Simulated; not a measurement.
## Spinel Ni₂SiO₄ (high-pressure phase)

Computed with HSE06 (plane waves, PAW).

Numerical settings: plane-wave cutoff 500 eV, 6×6×6 k mesh, gaussian smearing 0.02 eV, spin-polarised start, scalar-relativistic PAW data made under PBE.

Cell: relaxed with PBEsol: a = 8.019 Å, b = 8.019 Å, c = 8.019 Å, α = 90.00°, β = 90.00°, γ = 90.00°.

```yaml
band_gap: 4.68 eV (on the SCF k mesh)
```

Note: the magnetic order was assumed to be ferromagnetic (all Ni moments parallel), not searched for or taken from measurement; a magnet's gap depends somewhat on the PAW data; cell and atoms aren't relaxed at this level (pressure 1.5 GPa).

The computed numbers hold no vibrational or temperature effects.

Cost on a shared machine: around 30 core-minutes (rough).
